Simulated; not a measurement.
This concerns the surface energy of the clean, stoichiometric, Al-terminated Al2O3(0001) slab, the mean of its two faces. Reaction: 6 Al2O3 (corundum) → cell A.

Cell A: a slab of Al2O3 (corundum, R-3c) cut along (0001), 30 atoms, hexagonal cell of 4.81 Å (20.0 Å²), symmetry P-3, 11.1 Å thick under 17 Å of vacuum, in-plane vectors held at the crystal's; planes from bottom to top: AlO3 | Al2 | O3 | Al × 2 | O3 | Al × 2 | O3 | Al × 2 | O3 | Al2 | AlO3; outermost atoms: on each face one Al of the crystal's own termination, relaxed inwards almost into the O plane and bound to 3 O at 1.70 Å; spin state with PBE: run without spin, k-point mesh 7×7×1.
```yaml
crystal:
  lattice:
    - [4.80801, 0.00000, 0.00000]
    - [-2.40401, 4.16386, 0.00000]
    - [0.00000, 0.00000, 28.62885]
  atoms:
    - { symbol: Al, position: [0.00000, 0.00000, 0.56819] }
    - { symbol: Al, position: [0.66667, 0.33333, 0.58400] }
    - { symbol: Al, position: [0.33333, 0.66667, 0.50917] }
    - { symbol: Al, position: [0.33333, 0.66667, 0.65078] }
    - { symbol: Al, position: [0.66667, 0.33333, 0.69444] }
    - { symbol: Al, position: [0.33333, 0.66667, 0.30556] }
    - { symbol: Al, position: [0.00000, 0.00000, 0.66021] }
    - { symbol: Al, position: [0.00000, 0.00000, 0.33979] }
    - { symbol: Al, position: [0.33333, 0.66667, 0.41600] }
    - { symbol: Al, position: [0.00000, 0.00000, 0.43181] }
    - { symbol: Al, position: [0.66667, 0.33333, 0.34922] }
    - { symbol: Al, position: [0.66667, 0.33333, 0.49083] }
    - { symbol: O, position: [0.68938, 0.00110, 0.61514] }
    - { symbol: O, position: [0.97234, 0.33205, 0.53815] }
    - { symbol: O, position: [0.99890, 0.68828, 0.61514] }
    - { symbol: O, position: [0.66795, 0.64029, 0.53815] }
    - { symbol: O, position: [0.31172, 0.31062, 0.61514] }
    - { symbol: O, position: [0.35971, 0.02766, 0.53815] }
    - { symbol: O, position: [0.34322, 0.31800, 0.30914] }
    - { symbol: O, position: [0.65678, 0.68200, 0.69086] }
    - { symbol: O, position: [0.68200, 0.02522, 0.30914] }
    - { symbol: O, position: [0.31800, 0.97478, 0.69086] }
    - { symbol: O, position: [0.97478, 0.65678, 0.30914] }
    - { symbol: O, position: [0.02522, 0.34322, 0.69086] }
    - { symbol: O, position: [0.02766, 0.66795, 0.46185] }
    - { symbol: O, position: [0.31062, 0.99890, 0.38486] }
    - { symbol: O, position: [0.33205, 0.35971, 0.46185] }
    - { symbol: O, position: [0.00110, 0.31172, 0.38486] }
    - { symbol: O, position: [0.64029, 0.97234, 0.46185] }
    - { symbol: O, position: [0.68828, 0.68938, 0.38486] }
```

Reference: Al2O3 (corundum, R-3c), 10 atoms in the cell, a perfect crystal on lattice vectors that match the other cells', k-point mesh 7×7×7 on the run's own vectors.

Plane-wave PAW calculations with the program, its PAW set soft_1, cutoff 420 eV, 500 eV for r2SCAN. The structures are at rest with PBE, within the held lattices; other levels are single points on them. HSE06 runs on coarser k-point meshes, mended by the PBE difference between the two meshes. Neutral cells; Fermi-Dirac smearing of at most 0.05 eV in the solids, energies taken to zero width. The lattices are those relaxed with PBE, so at other levels the solids can be strained, which adds to the spread. Larger cells are relaxed from a start prepared with the learned potential CHGNet till forces fall under 0.03 eV/Å, which some starts already meet. A dispersion term (D3(BJ), or D4 for r2SCAN) was computed beside these levels and is taken off wherever the name lacks it. No zero-point or thermal terms. Cells are local rest points, mostly with their start's symmetry. Values are for these cell sizes. Cell A has symmetry P-3 and got no random move, so less symmetric positions, which may lie lower, weren't tried.

Question: Predict the value from PBE.

Answer: 1.53 J/m², for 6 Al2O3 (corundum) → cell A.

Question: What do the other levels give, and how wide is the spread?

Answer: 
| Functional | value (J/m²) | less PBE |
|---|---|---|
| r2SCAN | 1.76 | 0.23 |
| HSE06 | 1.61 | 0.08 |

The levels span 0.23 J/m², from PBE (1.53) to r2SCAN (1.76).
